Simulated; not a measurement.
## GeS, thickness series

Start from GeS in the GeS type structure (space group Pnma, No. 62; a = 10.661 Å, b = 3.681 Å, c = 4.356 Å; layered, stacked along the Cartesian x axis).

Free-standing slabs (4 atom(s) a layer) normal to the stacking axis with 15 Å of vacuum; in-plane cell relaxed.

Levels (PAW): PBE-D3(BJ) (420 eV, no spin-orbit coupling); HSE06 (420 eV, no spin-orbit coupling).

Band gaps by level, all at the geometries relaxed with PBE-D3(BJ):

```json
[
 {"case": "base", "PBE-D3(BJ)": "1.24 eV", "HSE06": "1.80 eV"},
 {"case": "1 layer", "PBE-D3(BJ)": "1.59 eV", "HSE06": "2.21 eV"},
 {"case": "2 layers", "PBE-D3(BJ)": "1.52 eV", "HSE06": "2.16 eV"}
]
```

Single points use the geometry relaxed with PBE-D3(BJ). The hybrid gap comes from the SCF mesh plus the semilocal run's edge points and a few special points and is an upper bound. Whether these cells are dynamically stable was not tested. The program warned that a D3 coordination switch lies within reach, so dispersion energies are less smooth here.
